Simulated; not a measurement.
# Ta under a change: uniaxial strain ε_zz = −0.50 %

The reference is Ta in the bcc (W type) structure (space group Im-3m, No. 229; a = 3.320 Å; relaxed with 0.1 eV smearing). Axes: x, y, z lie along the cube axes.

Perturbation: the cell is compressed by 0.50 % along z with no lateral relaxation, atoms relaxed at fixed cell.

The values are results of plane-wave PAW DFT at the PBE level (unnamed code 420 eV), no spin-orbit coupling, not measurements. Γ-centred 28×28×28 mesh, Fermi–Dirac width 0.1 eV.

```json
[
 {"quantity": "volume per atom", "base": "18.30 Å³", "changed": "18.21 Å³", "shift": "-0.09 Å³"},
 {"quantity": "shortest interatomic distance", "base": "2.876 Å", "changed": "2.871 Å", "shift": "-0.005 Å"},
 {"quantity": "energy relative to the base (free energy F)", "base": "0 meV/atom", "changed": "+0.4 meV/atom", "shift": "+0.4 meV/atom"},
 {"quantity": "pressure (mean of the normal stresses, compression positive)", "base": "0.0 GPa", "changed": "1.0 GPa", "shift": "+1.0 GPa"},
 {"quantity": "band gap", "base": "zero", "changed": "zero", "shift": "–"},
 {"quantity": "stress (xx, yy, zz, yz, xz, xy; compression positive)", "base": "–", "changed": "(0.8, 0.8, 1.3, 0.0, 0.0, 0.0) GPa", "shift": "–"}
]
```

Final structure:

```
CELL_PARAMETERS angstrom
     -1.66023     1.66023     1.65193
      1.66023    -1.66023     1.65193
      1.66023     1.66023    -1.65193
ATOMIC_POSITIONS crystal
  Ta 0.00000 0.00000 0.00000
```

No phonon test of stability was made. The final runs are not spin-polarised.
